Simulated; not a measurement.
The parent structure is GeS (space group Pnma, No. 62; layered, stacked along the Cartesian x axis).

```
GeS
1.0
   10.09656     0.00000     0.00000
    0.00000     3.64420     0.00000
    0.00000     0.00000     4.01941
Ge S
4 4
Cartesian
  1.17669   0.91105   0.44944
  3.87159   2.73315   2.45914
  8.91987   2.73315   3.56997
  6.22497   0.91105   1.56027
  8.62518   0.91105   1.97577
  6.51966   2.73315   3.98548
  1.47138   2.73315   2.04364
  3.57690   0.91105   0.03393
```

Computed with PBEsol-D3(BJ) (PAW; 420 eV plane waves; no SOC).

Base values:

The gap character is indirect, Γ–Z (67 % along) → Γ and the gap between the host's bands is 0.56 eV.

One thing is altered: 0.296 holes added to each cell, a density of 2.0×10^21 cm⁻³, with a uniform compensating background at fixed cell and a 300 K Fermi–Dirac width.

Q: How does this affect the largest internal atomic displacement, gap character, Fermi level from band edge and gap between the host's bands?

A: The largest internal atomic displacement comes out as 0.022 Å; the gap character becomes indirect, Γ–Z (67 % along) → Γ–Z (17 % along) (base: indirect, Γ–Z (67 % along) → Γ); the Fermi level relative to the doped band's edge (positive inside the band; to 0.05 eV) amounts to +0.45 eV; the gap between the host's bands goes up by 0.03 eV, from 0.56 eV to 0.59 eV.

Carriers are added with a uniform compensating background; total energy and stress of such cells depend on the potential's zero and are not compared; many-body gap narrowing is missing at this level. The valence band maximum stays at the same k-point. The undoped conduction band already curves slightly downwards from Γ towards Z, so its true minimum lies off Γ, and the shift between sampled k-points is no clear effect of doping. Stability against distortions was not tested. The D3 term's C6 switches between coordination references near this geometry, which can add small steps to energies.
